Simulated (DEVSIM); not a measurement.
Structure: Schottky contact on p-type In0.49Ga0.51P, at 300 K.

Layer 1 from the left is In0.49Ga0.51P, thickness (μm) 3.40, Na (cm⁻³) 8.1e16, τn (s) 6.6e-9, τp (s) 6.6e-9. Layer 2 from the left is In0.49Ga0.51P, thickness (μm) 17.0, Na (cm⁻³) 8.5e17, τn (s) 6.6e-9, τp (s) 6.6e-9.

Left contact: Schottky, work function 4.9 eV, emission velocity 3e6 cm/s. Right contact: ohmic. Voltage is applied to the left contact. Recombination: SRH at mid-gap, Auger. Mobility is μmin + (μ − μmin)/(1 + (N/Nref)^α).

This is a model device: material constants are rounded textbook-type values typed into the input, and sizes, dopings and lifetimes were drawn at random. Values at 300 K.

In0.49Ga0.51P: gap (eV) 1.89, affinity (eV) 4, permittivity 11.8, Nc (cm⁻³) 9e17, Nv (cm⁻³) 1.3e19, μn (cm²/Vs) 1500, μp (cm²/Vs) 80, μn,min 400, μp,min 15, Nref,n 2e16, Nref,p 1.5e17, αn 0.7, αp 0.8, Cn (cm⁶/s) 3e-30, Cp (cm⁶/s) 3e-30.

Simulated with DEVSIM: 1D drift-diffusion, Boltzmann statistics, complete ionisation; no tunnelling, impact ionisation, image-force lowering or self-heating. Metal contacts follow the ideal Schottky-Mott rule: no Fermi-level pinning, no interface dipoles.

Question: What does the simulation give for the dark forward voltage at 1 A/cm², the potential step across the device at zero bias, the dark forward voltage at 100 A/cm²?

Answer: dark forward voltage at 1 A/cm² 0.601 V; potential step across the device at zero bias 0.919 V; dark forward voltage at 100 A/cm² 0.818 V.
